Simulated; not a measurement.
Start of a relaxation of (Ru,Mo) alloy cell Mo3Ru (first built as hexagonal close-packed; preparation with a machine-learned potential has already turned it into a nearly body-centred cubic arrangement, which is the start here):

```yaml
crystal:
  lattice:
    - [0.00984, -4.45437, -4.46256]
    - [-0.01307, 4.41888, -4.42532]
    - [6.28458, 0.03417, 4.44143]
  atoms:
    - { symbol: Mo, position: [0.62469, 0.37537, 0.25162] }
    - { symbol: Mo, position: [0.24978, 0.50052, 0.99989] }
    - { symbol: Mo, position: [0.75089, 0.99800, 0.99898] }
    - { symbol: Mo, position: [0.37541, 0.12404, 0.75029] }
    - { symbol: Mo, position: [0.50077, 0.75004, 0.50000] }
    - { symbol: Mo, position: [0.99992, 0.24846, 0.49950] }
    - { symbol: Mo, position: [0.12354, 0.87364, 0.24515] }
    - { symbol: Ru, position: [0.87462, 0.62080, 0.74776] }
    - { symbol: Mo, position: [0.49877, 0.25076, 0.49823] }
    - { symbol: Ru, position: [0.12171, 0.37962, 0.25285] }
    - { symbol: Mo, position: [0.62295, 0.87310, 0.24630] }
    - { symbol: Ru, position: [0.25524, 0.00610, 0.00353] }
    - { symbol: Ru, position: [0.37377, 0.62150, 0.74804] }
    - { symbol: Mo, position: [0.87686, 0.12546, 0.75407] }
    - { symbol: Mo, position: [0.00212, 0.75247, 0.50414] }
    - { symbol: Mo, position: [0.74894, 0.50013, 0.99965] }
```

These are PBE (plane waves to 420 eV, PAW) values and carry that method's errors. Scalar-relativistic, without spin–orbit coupling; the runs are not spin-polarised. Its k-point mesh 6×6×6, Fermi–Dirac width 0.05 eV.

Held fixed: nothing of the cell; free forces relaxed under 0.03 eV/Å.

Task: What does it relax into, and how much energy is released?

Result: The energy falls by 0.479 eV, and the end is a distorted body-centred cubic arrangement with space group P1.

```yaml
crystal:
  lattice:
    - [-0.00760, -4.48917, -4.48548]
    - [-0.00847, 4.44575, -4.44046]
    - [6.17526, 0.05352, 4.46951]
  atoms:
    - { symbol: Mo, position: [0.62305, 0.38374, 0.26009] }
    - { symbol: Mo, position: [0.24920, 0.50516, 0.99217] }
    - { symbol: Mo, position: [0.74597, 0.00904, 0.00783] }
    - { symbol: Mo, position: [0.37730, 0.12640, 0.74448] }
    - { symbol: Mo, position: [0.50321, 0.76160, 0.49521] }
    - { symbol: Mo, position: [0.00086, 0.24824, 0.50576] }
    - { symbol: Mo, position: [0.11232, 0.86922, 0.23820] }
    - { symbol: Ru, position: [0.83845, 0.61579, 0.74438] }
    - { symbol: Mo, position: [0.49541, 0.23019, 0.48072] }
    - { symbol: Ru, position: [0.13679, 0.38877, 0.26689] }
    - { symbol: Mo, position: [0.62603, 0.86820, 0.24242] }
    - { symbol: Ru, position: [0.25680, 0.98956, 0.99051] }
    - { symbol: Ru, position: [0.39093, 0.60910, 0.72892] }
    - { symbol: Mo, position: [0.87673, 0.13171, 0.76250] }
    - { symbol: Mo, position: [0.01456, 0.76151, 0.52703] }
    - { symbol: Mo, position: [0.75238, 0.50176, 0.01289] }
```
